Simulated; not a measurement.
## A computed series for MgSe: response to strain

Take MgSe in the rock salt structure (space group Fm-3m, No. 225; a = 5.472 Å) as the base. Axes: x, y, z lie along the cube axes.

Strains are applied to the cell and any free atomic positions relax; under biaxial strain the out-of-plane vector relaxes too.

The values are results of DFT with r2SCAN, PAW potentials and a 500 eV plane-wave cutoff, without spin-orbit coupling, not measurements.

```json
[
 {"biaxial strain, plane normal [001], relaxed out of plane (%)": "0", "out-of-plane strain (%)": "0.00"},
 {"biaxial strain, plane normal [001], relaxed out of plane (%)": "0.5", "out-of-plane strain (%)": "?"},
 {"biaxial strain, plane normal [001], relaxed out of plane (%)": "1", "out-of-plane strain (%)": "-0.59"},
 {"biaxial strain, plane normal [001], relaxed out of plane (%)": "1.5", "out-of-plane strain (%)": "-0.87"},
 {"biaxial strain, plane normal [001], relaxed out of plane (%)": "2", "out-of-plane strain (%)": "-1.15"},
 {"biaxial strain, plane normal [001], relaxed out of plane (%)": "2.5", "out-of-plane strain (%)": "-1.42"},
 {"biaxial strain, plane normal [001], relaxed out of plane (%)": "3", "out-of-plane strain (%)": "-1.69"}
]
```

Q: Fit ε⊥ = −νε + γε² (strains in %) to the rows shown and predict the withheld row.

A: Least squares on the printed values gives ν = 0.60 (the biaxial Poisson response) and γ = 0.012 (largest residual 0.00 %); this predicts -0.30 %, and the run gives -0.30 %, in agreement.

Stability against distortions was not tested.
